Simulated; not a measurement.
A structure of (Ge,Sn) alloy cell Sn5Ge3 (diamond start) off equilibrium:

```yaml
crystal:
  lattice:
    - [0.00037, 6.33121, 6.32768]
    - [6.32587, 0.00037, 6.32768]
    - [6.32624, 6.33158, 0.00000]
  atoms:
    - { symbol: Ge, position: [0.01408, 0.99898, 0.01083] }
    - { symbol: Sn, position: [0.01337, 0.99850, 0.47846] }
    - { symbol: Ge, position: [0.98990, 0.48990, 0.01010] }
    - { symbol: Ge, position: [0.00634, 0.50634, 0.49366] }
    - { symbol: Sn, position: [0.48121, 0.98121, 0.01879] }
    - { symbol: Sn, position: [0.49765, 0.99765, 0.50235] }
    - { symbol: Sn, position: [0.49850, 0.51337, 0.00968] }
    - { symbol: Ge, position: [0.49898, 0.51408, 0.47610] }
    - { symbol: Ge, position: [0.11196, 0.14564, 0.10967] }
    - { symbol: Sn, position: [0.10452, 0.13583, 0.64145] }
    - { symbol: Sn, position: [0.10786, 0.62870, 0.12373] }
    - { symbol: Sn, position: [0.12870, 0.60786, 0.63971] }
    - { symbol: Sn, position: [0.64368, 0.12177, 0.10808] }
    - { symbol: Sn, position: [0.62177, 0.14368, 0.62648] }
    - { symbol: Ge, position: [0.64564, 0.61196, 0.13272] }
    - { symbol: Sn, position: [0.63583, 0.60452, 0.61820] }
```

The numbers are results of PBE (plane waves to 420 eV, PAW), not measurements. Scalar-relativistic, without spin–orbit coupling. Its k-point mesh 4×4×4, Fermi–Dirac width 0.01 eV.

Problem. What forces act on the atoms (eV/Å, in the order given)?

Solution. 
```tsv
atom	Fx	Fy	Fz
Ge1	0.006	-0.660	-0.261
Sn2	0.526	-0.064	-0.168
Ge3	0.000	0.000	0.231
Ge4	0.000	0.000	-0.455
Sn5	0.000	0.000	0.740
Sn6	0.000	0.000	0.176
Sn7	-0.526	0.064	-0.168
Ge8	-0.006	0.660	-0.261
Ge9	-0.107	0.537	-0.349
Sn10	-0.353	0.059	0.385
Sn11	0.211	0.503	0.235
Sn12	-0.211	-0.503	0.235
Sn13	0.415	0.185	-0.188
Sn14	-0.415	-0.185	-0.188
Ge15	0.107	-0.537	-0.349
Sn16	0.353	-0.059	0.385
```
